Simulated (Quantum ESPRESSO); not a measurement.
**Do energy and pressure agree? Two volumes of Be (P-3m1, 2 atoms in the cell)**

```
Be
1.0
    2.27855     0.00000     0.00000
   -1.13928     1.97328     0.00000
    0.00000     0.00000     3.56210
Be
2
Direct
  0.33333   0.66667   0.26404
  0.66667   0.33333   0.75000
```

Computed with PBE, SSSP 1.1.2 efficiency (PBE) pseudopotentials (plane waves; Quantum ESPRESSO 7.5).

Settings: ecutwfc = 96 Ry; ecutrho = 768 Ry; occupations = smearing; smearing = fermi-dirac; degauss = 0.0073499 Ry; potentials = {Be: be_pbe_v1.4.uspp.F.UPF}; K_POINTS = automatic 10 10 6 0 0 0; conv_thr = 1e-10 Ry. This cutoff ends a ladder whose last two steps agree within 1 meV/atom.

The second cell is the first with its lattice scaled by 0.98, at the same fractional positions.

The starting cell has typed, rounded lattice constants, without a prior relaxation at this level. Its lattice was rescaled by up to half a per cent. One atom was moved a little off its site on purpose.

| cell | volume (Å³/atom) | pressure (GPa) | F less the first cell's (meV/atom) |
|---|---|---|---|
| first | 8.0080 | -0.45 | 0.00 |
| second | 7.5371 | 7.66 | ? |

**Question.** Estimate the energy of the second cell from the pressures, and the bulk modulus between the two volumes.

**Answer.** With P = −dF/dV, the trapezoid gives ΔF ≈ −(P₁ + P₂)/2 · ΔV = −(3.605 GPa) · (-0.4709 Å³) = 10.60 meV/atom (1 eV/Å³ = 160.22 GPa). The modulus at fixed fractional positions is B = −ΔP/Δln V = 134 GPa, a mean over the interval. P(V) is curved, so the trapezoid lies high by about |ΔV|³·B·(1 + B′)/(12·V̄²) = 0.60 meV/atom for an assumed B′ = 4, which leaves 10.00 meV/atom. The runs gave 10.10 meV/atom, a miss of 0.10 meV/atom. Cases were kept where this miss is small, so the page shows the method and is no test of it.

Left out of this page: 15 runs of the series outside the window shown, repeating another row's setting, or not comparable.
